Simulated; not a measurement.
Base system: SiO₂ (space group P4_2/nmc, No. 137; a = 2.821 Å, c = 8.603 Å).

Levels (PAW): PBEsol (420 eV, scalar-relativistic without spin-orbit coupling); r2SCAN (500 eV, no SOC); HSE06 (420 eV, no spin-orbit coupling).

At the geometry relaxed with PBEsol, these levels gave the following band gaps, in shuffled order: (a) 5.03 eV, (b) 7.04 eV, (c) 5.89 eV.

**Question.** Match each gap to its level.

**Answer.** (a) PBEsol; (b) HSE06; (c) r2SCAN.

Some levels are single points on a geometry relaxed with another level. HSE06 was sampled on its mesh, a few special points and the semilocal edge points, so its gap is an upper bound. Relaxations can't break the symmetry they start with, and stability was not tested. The base is a generated model structure; SiO2 need not exist in this form.
